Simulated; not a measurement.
L1₀ (CuAu-type) CoPt: enthalpy of formation by level of theory

No measured value is used here.

| level (code) | value (eV/atom) |
|---|---|
| LDA | ? |
| PBE | -0.086 |
| revPBE | -0.097 |
| PBE-D4 | -0.068 |
| r²SCAN | -0.151 |
| r²SCAN+rVV10 | -0.144 |

### Question
What belongs in the gap?

### Answer

- LDA, value (eV/atom): -0.051

Spin-polarised runs: LDA (parallel moments), PBE (parallel moments), revPBE (parallel moments), PBE-D4 (parallel moments), r²SCAN (parallel moments), r²SCAN+rVV10 (parallel moments). Density-functional levels without +SOC have no spin–orbit coupling, which shifts binding energies of heavy elements. Each level is taken at its own relaxed cell. Cutoffs differ between the levels. The program's density-functional and Hartree–Fock values are scalar-relativistic unless marked +SOC, with PAW data made under PBE.
